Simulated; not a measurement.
Input:

```xyz
5
Lattice="3.9483 0.0000 0.0000 0.0000 3.9483 0.0000 0.0000 0.0000 3.9483" Properties=species:S:1:pos:R:3 pbc="T T T"
Na     0.0000     0.0000     0.0000
Nb     1.9742     1.9742     1.9742
O      0.0000     1.9742     1.9742
O      1.9742     1.9742     0.0000
O      1.9742     0.0000     1.9742
```

No spin polarisation.

0.308 electrons added to each cell, a density of 5.0×10^21 cm⁻³, with a uniform compensating background at fixed cell and a 300 K Fermi–Dirac width.

The values are results of r2SCAN (PAW, no spin-orbit coupling), not measurements. k-mesh 12×12×12 (Γ-centred); smearing 0.0259 eV (Fermi–Dirac).

Task: Predict the Fermi level from band edge, gap between the host's bands and gap character.

Result: The Fermi level relative to the doped band's edge (positive inside the band; to 0.05 eV) comes out as +0.45 eV and the gap between the host's bands comes out as 2.39 eV. The gap character is indirect, R → Γ.

Charged cell with a jellium background: band edges are those of the host's band count, energies are not comparable with the neutral cell, and many-body gap narrowing is missing. Stability against distortions was not tested. The cell was made from NaNbO$_{3}$ in the cubic perovskite structure (space group Pm-3m, No. 221; a model cell) by this change: electrons 5.0×10^21 cm⁻³. Many cubic perovskites are stable only at high temperature; tilts and polar distortions were not tested.
